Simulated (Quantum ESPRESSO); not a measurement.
## Quantum ESPRESSO run on KYTe₂ (R3m, 4 atoms in the cell): self-consistent single point

Computed with LDA (PZ), GBRV 1.5 ultrasoft (LDA) pseudopotentials (plane waves; Quantum ESPRESSO).

Input as run:

```fortran
&control
   calculation = 'scf'
   prefix = 'kyte2'
   outdir = './tmp'
   pseudo_dir = './'
   verbosity = 'high'
   tprnfor = .true.
   tstress = .true.
/
&system
   ibrav = 0
   nat = 4
   ntyp = 3
   ecutwfc = 40
   ecutrho = 320
   occupations = 'smearing'
   smearing = 'fermi-dirac'
   degauss = 0.0036749
/
&electrons
   conv_thr = 1.0d-10
/
ATOMIC_SPECIES
K     39.0983  k_lda_v1.4.uspp.F.UPF
Y     88.9058  y_lda_v1.4.uspp.F.UPF
Te   127.6000  te_lda_v1.uspp.F.UPF
ATOMIC_POSITIONS angstrom
K     0.0000000000    0.0000000000   12.3372952540
Y     0.0000000000    0.0000000000    0.0000000000
Te    0.0000000000    0.0000000000    6.4714432159
Te    0.0000000000    0.0000000000   18.1031287841
K_POINTS automatic
3 3 3  0 0 0
CELL_PARAMETERS angstrom
   2.2544229487     1.3015916963     8.1915240000
  -2.2544229487     1.3015916963     8.1915240000
   0.0000000000    -2.6031833926     8.1915240000
```

Output (repeated stretches shortened):

```
     Message from routine setup:
     using ibrav=0 with symmetry is DISCOURAGED, use correct ibrav instead
     G-vector sticks info
     --------------------
     sticks:   dense  smooth     PW     G-vecs:    dense   smooth      PW
     Sum        3409    1699    507                94073    33225    5409

     bravais-lattice index     =            0
     lattice parameter (alat)  =      16.2426  a.u.
     unit-cell volume          =     973.2462 (a.u.)^3
     number of atoms/cell      =            4
     number of atomic types    =            3
     number of electrons       =        32.00
     number of Kohn-Sham states=           20
     kinetic-energy cutoff     =      40.0000  Ry
     charge density cutoff     =     320.0000  Ry
     scf convergence threshold =      1.0E-10
     mixing beta               =       0.7000
     number of iterations used =            8  plain     mixing
     Exchange-correlation= SLA  PZ   NOGX NOGC
                           (   1   1   0   0   0   0   0)

     crystal axes: (cart. coord. in units of alat)
               a(1) = (   0.262288   0.151432   0.953034 )
               a(2) = (  -0.262288   0.151432   0.953034 )
               a(3) = (   0.000000  -0.302864   0.953034 )

     reciprocal axes: (cart. coord. in units 2 pi/alat)
               b(1) = (  1.906299  1.100602  0.349760 )
               b(2) = ( -1.906299  1.100602  0.349760 )
               b(3) = (  0.000000 -2.201205  0.349760 )

     ./k_lda_v1.4.uspp.F.UPF
     Pseudo is Ultrasoft + core correction, Zval =  9.0
     Using radial grid of  841 points,  6 beta functions with:
     Q(r) pseudized with  6 coefficients,  rinner =    1.500   1.500   1.500
                                                       1.500   1.500

     ./y_lda_v1.4.uspp.F.UPF
     Pseudo is Ultrasoft + core correction, Zval = 11.0
     Using radial grid of  885 points,  6 beta functions with:
     Q(r) pseudized with  8 coefficients,  rinner =    1.200   1.200   1.200
                                                       1.200   1.200

     ./te_lda_v1.uspp.F.UPF
     Pseudo is Ultrasoft + core correction, Zval =  6.0
     Using radial grid of  891 points,  5 beta functions with:
     Q(r) pseudized with  6 coefficients,  rinner =    1.800   1.800   1.800
                                                       1.800   1.800

     atomic species   valence    mass     pseudopotential
     K                 9.00    39.09830     K ( 1.00)
     Y                11.00    88.90580     Y ( 1.00)
     Te                6.00   127.60000     Te( 1.00)

      6 Sym. Ops. (no inversion) found

   Cartesian axes

     site n.     atom                  positions (alat units)
         1        K      tau(   1) = (   0.0000000   0.0000000   1.4353687  )
         2        Y      tau(   2) = (   0.0000000   0.0000000   0.0000000  )
         3        Te     tau(   3) = (   0.0000000   0.0000000   0.7529128  )
         4        Te     tau(   4) = (   0.0000000   0.0000000   2.1061882  )

   Crystallographic axes

     site n.     atom                  positions (cryst. coord.)
         1        K      tau(   1) = (  0.5020350  0.5020350  0.5020350  )
         2        Y      tau(   2) = (  0.0000000  0.0000000  0.0000000  )
         3        Te     tau(   3) = (  0.2633390  0.2633390  0.2633390  )
         4        Te     tau(   4) = (  0.7366610  0.7366610  0.7366610  )

     number of k points=     6  Fermi-Dirac smearing, width (Ry)=  0.0037
                       cart. coord. in units 2pi/alat
        k(    1) = (   0.0000000   0.0000000   0.0000000), wk =   0.0740741
        k(    2) = (   0.0000000  -0.7337349   0.1165868), wk =   0.4444444
        k(    3) = (  -0.6354331  -0.3668675   0.2331735), wk =   0.4444444
        k(    4) = (  -0.6354331   1.1006024  -0.0000000), wk =   0.4444444
        k(    5) = (   0.0000000   0.0000000   0.3497603), wk =   0.1481481
        k(    6) = (   0.0000000   1.4674699   0.1165868), wk =   0.4444444

     Dense  grid:    94073 G-vectors     FFT dimensions: (  96,  96,  96)

     Smooth grid:    33225 G-vectors     FFT dimensions: (  72,  72,  72)

     Initial potential from superposition of free atoms

     starting charge      31.4931, renormalised to      32.0000

     Self-consistent Calculation

     iteration #  1     ecut=    40.00 Ry     beta= 0.70
     Davidson diagonalization with overlap

---- Real-time Memory Report at c_bands before calling an iterative solver
           381 MiB given to the printing process from OS
           112 MiB allocation reported by mallinfo(arena+hblkhd)
------------------
     ethr =  1.00E-02,  avg # of iterations =  2.3

     total energy              =    -203.05902494 Ry
     estimated scf accuracy    <       0.35736247 Ry

     iteration #  2     ecut=    40.00 Ry     beta= 0.70
     Davidson diagonalization with overlap

---- Real-time Memory Report at c_bands before calling an iterative solver
           410 MiB given to the printing process from OS
           153 MiB allocation reported by mallinfo(arena+hblkhd)
------------------
     ethr =  1.12E-03,  avg # of iterations =  7.3

     total energy              =    -202.99113504 Ry
     estimated scf accuracy    <       1.22309086 Ry

     iteration #  3     ecut=    40.00 Ry     beta= 0.70
     Davidson diagonalization with overlap

---- Real-time Memory Report at c_bands before calling an iterative solver
           411 MiB given to the printing process from OS
           154 MiB allocation reported by mallinfo(arena+hblkhd)
------------------
     ethr =  1.12E-03,  avg # of iterations =  4.8

     total energy              =    -203.26129579 Ry
     estimated scf accuracy    <       0.03910208 Ry

   [... 8 blocks of this kind left out ...]

     iteration # 12     ecut=    40.00 Ry     beta= 0.70
     Davidson diagonalization with overlap

---- Real-time Memory Report at c_bands before calling an iterative solver
           417 MiB given to the printing process from OS
           161 MiB allocation reported by mallinfo(arena+hblkhd)
------------------
     ethr =  3.24E-11,  avg # of iterations =  6.0

     total energy              =    -203.26638856 Ry
     estimated scf accuracy    <          4.1E-10 Ry

     iteration # 13     ecut=    40.00 Ry     beta= 0.70
     Davidson diagonalization with overlap

---- Real-time Memory Report at c_bands before calling an iterative solver
           417 MiB given to the printing process from OS
           161 MiB allocation reported by mallinfo(arena+hblkhd)
------------------
     ethr =  1.28E-12,  avg # of iterations =  7.3

     End of self-consistent calculation

          k = 0.0000 0.0000 0.0000 (  4171 PWs)   bands (ev):

   -37.7631 -24.7155 -17.7895 -17.7282 -17.7282  -8.4517  -8.3865  -8.3865
    -5.5419  -4.8124   1.7657   3.4548   3.4548   4.5771   4.9679   4.9679
     6.9965   6.9965   7.0400   7.5549

     occupation numbers
     1.0000   1.0000   1.0000   1.0000   1.0000   1.0000   1.0000   1.0000
     1.0000   1.0000   1.0000   1.0000   1.0000   1.0000   1.0000   1.0000
     0.0000   0.0000   0.0000   0.0000

          k = 0.0000-0.7337 0.1166 (  4158 PWs)   bands (ev):

   -37.7614 -24.7113 -17.7800 -17.7702 -17.7374  -8.4768  -8.4130  -8.4038
    -5.0716  -4.8266   2.1830   2.6388   2.9314   3.5609   4.0879   4.1331
     6.5369   7.9337   8.0125   8.5194

     occupation numbers
     1.0000   1.0000   1.0000   1.0000   1.0000   1.0000   1.0000   1.0000
     1.0000   1.0000   1.0000   1.0000   1.0000   1.0000   1.0000   1.0000
     0.0000   0.0000   0.0000   0.0000

   [... 4 blocks of this kind left out ...]

     the Fermi energy is     5.6075 ev

!    total energy              =    -203.26638856 Ry
     estimated scf accuracy    <          1.8E-11 Ry
     smearing contrib. (-TS)   =      -0.00000006 Ry
     internal energy E=F+TS    =    -203.26638850 Ry

     The total energy is F=E-TS. E is the sum of the following terms:
     one-electron contribution =     -56.17767782 Ry
     hartree contribution      =      36.72492071 Ry
     xc contribution           =     -65.08472634 Ry
     ewald contribution        =    -118.72890506 Ry

     convergence has been achieved in  13 iterations

     Forces acting on atoms (cartesian axes, Ry/au):

     atom    1 type  1   force =     0.00000000    0.00000000   -0.00310673
     atom    2 type  2   force =    -0.00000000    0.00000000    0.00256010
     atom    3 type  3   force =     0.00000000    0.00000000    0.01167946
     atom    4 type  3   force =     0.00000000    0.00000000   -0.01113283

     Total force =     0.016630     Total SCF correction =     0.000008

          total   stress  (Ry/bohr**3)                   (kbar)     P=      -30.57
  -0.00019609  -0.00000000   0.00000000          -28.85       -0.00        0.00
  -0.00000000  -0.00019609   0.00000000           -0.00      -28.85        0.00
   0.00000000   0.00000000  -0.00023128            0.00        0.00      -34.02

   JOB DONE.
```

The run converged in 13 iterations.

The starting cell comes from a database of computed structures (which also holds hypothetical and non-ambient phases and stackings), without a prior relaxation at this level. Its lattice was rescaled by up to half a per cent. One atom was moved a little off its site on purpose. With a pressure of about -3 GPa the cell is away from its equilibrium volume at this level.

Cost on one core of a shared machine: roughly 2 min.
